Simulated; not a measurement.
## A computed series for HgTe: response to strain

Consider HgTe in the zinc blende structure (space group F-43m, No. 216; a = 6.573 Å).

Strains are applied to the cell and any free atomic positions relax.

Level of theory: DFT with r2SCAN, PAW potentials and a 500 eV plane-wave cutoff, without spin-orbit coupling.

Candidates:
(a) isotropic strain +1.00 %
(b) isotropic strain +0.50 %
(c) isotropic strain +3.00 %
(d) isotropic strain +2.00 %
(e) isotropic strain +2.50 %

Notes on the quantities. energy relative to the base: free energy F.

### Question
Order them by energy relative to the base, highest first.

### Answer
(c) isotropic strain +3.00 % (+32 meV/atom), (e) isotropic strain +2.50 % (+23 meV/atom), (d) isotropic strain +2.00 % (+15 meV/atom), (a) isotropic strain +1.00 % (+3.8 meV/atom), (b) isotropic strain +0.50 % (+1.0 meV/atom)

Whether these cells are dynamically stable was not tested. The final runs are not spin-polarised.
